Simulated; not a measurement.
Results of HSE06 (PAW) for ZrO2 (Pnma, No. 62, 12 atoms in the cell; start mp-755089; a measured phase of this formula has another space group).

Run with plane-wave cutoff 460 eV, 4×6×4 k mesh (along the axes of the cell as run), Fermi–Dirac smearing 0.01 eV, scalar-relativistic PAW data made under PBE.

Cell (relaxed with PBEsol):

```cif
data_O8Zr4
_chemical_formula_sum 'Zr4 O8'
_space_group_name_H-M_alt 'P 1'
_space_group_IT_number 1
_cell_length_a 7.64635
_cell_length_b 3.42459
_cell_length_c 5.39372
_cell_angle_alpha 90.000
_cell_angle_beta 90.000
_cell_angle_gamma 90.000
loop_
_space_group_symop_operation_xyz
  'x, y, z'
loop_
_atom_site_label
_atom_site_type_symbol
_atom_site_fract_x
_atom_site_fract_y
_atom_site_fract_z
_atom_site_occupancy
Zr1 Zr 0.83014 0.25000 0.14329 1
Zr2 Zr 0.16986 0.75000 0.85671 1
Zr3 Zr 0.66986 0.75000 0.64329 1
Zr4 Zr 0.33014 0.25000 0.35671 1
O1 O 0.10995 0.25000 0.10887 1
O2 O 0.89005 0.75000 0.89113 1
O3 O 0.39005 0.75000 0.60887 1
O4 O 0.60995 0.25000 0.39113 1
O5 O 0.35723 0.75000 0.13051 1
O6 O 0.64277 0.25000 0.86949 1
O7 O 0.14277 0.25000 0.63051 1
O8 O 0.85723 0.75000 0.36949 1
```

### Question
Predict the band gap, smallest direct gap on the k points sampled and Γ–Γ gap.

### Answer

- band gap: 5.86 eV
- smallest direct gap on the k points sampled: 5.98 eV
- Γ–Γ gap: 6.14 eV

Note: cell and atoms aren't relaxed at this level (largest force component 0.11 eV/Å, pressure 0.8 GPa).

Spin–orbit coupling is not included.

Static lattice: no zero-point or thermal effects.

It cost very roughly 8 core-minutes of CPU time.

A start named mp-… is a Materials Project structure, which need not be a measured phase.
